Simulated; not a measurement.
Consider a (001) superlattice of 4 unit cells of PbTiO3 and 4 of SrHfO3 (both in the cubic perovskite type), in-plane lattice that of PbTiO3; the last plane of SrHfO3 is replaced by that of PbTiO3, so both interfaces are alike; the cell holds Pb4O24Ti5Sr4Hf3 (PbTiO3 and SrHfO3 held in this type, which need not be the stable form; untilted and non-polar, as the cell's symmetry holds it, where a distortion can lie lower).

Level of theory: PBE (plane waves to 420 eV, PAW). Scalar-relativistic, without spin–orbit coupling; the runs are not spin-polarised; with elements this heavy it can move edges by tenths of an eV. Its k-point mesh 6×6×1, Fermi–Dirac width 0.01 eV.

Problem. Predict its period and gap.

Solution. The period is 32.52 Å and the in-plane lattice vector is 3.967 Å. The strain of bulk SrHfO3 held on this lattice, in plane and along the normal is -4.43 %, then +2.21 %. The PBE gap of the superlattice over the mesh and listed points off it comes out as 1.76 eV. The band offsets is not given, since the middle of a layer isn't like its bulk (the averaged potential bends, or planes rumple or pair).
